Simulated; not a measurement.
Band offset of AlAs/GaAs (110) on Ge by the potential line-up, from a (110) superlattice of 5 layers of AlAs and 11 of GaAs (both in the zinc blende type), in-plane lattice that of Ge; the cell holds Al5As16Ga11; the substrate's cell, relaxed on its own mesh, departs from cubic by 0.3 %. Offsets are the edge of GaAs less that of AlAs.

Levels used, each named beside its values: PBE (plane waves to 420 eV, PAW); HSE06 (plane waves to 420 eV, PAW). Geometries and values that name no level are of the first. No spin–orbit coupling; PBE gaps are too small against experiment. Its k-point mesh 8×6×1, Fermi–Dirac width 0.01 eV. HSE06 ran on meshes of its own (5×4×5); its edges and gaps are taken over the mesh and over extra points off it, mostly where PBE has its edges.

```tsv
quantity (eV)	AlAs	GaAs
valence edge over the bulk's mean potential (HSE06)	0.601	1.178
conduction edge over the same (HSE06)	2.706	2.142
```

In the superlattice the mean electrostatic potential energy in GaAs lies -0.108 eV against that in AlAs (PBE).

**Question.** Work out the offsets and the type of alignment.

**Answer.** Valence: 1.178 − (0.601) + (-0.108) = +0.469 eV. Conduction: 2.142 − (2.706) + (-0.108) = -0.672 eV. The junction is type I (straddling).
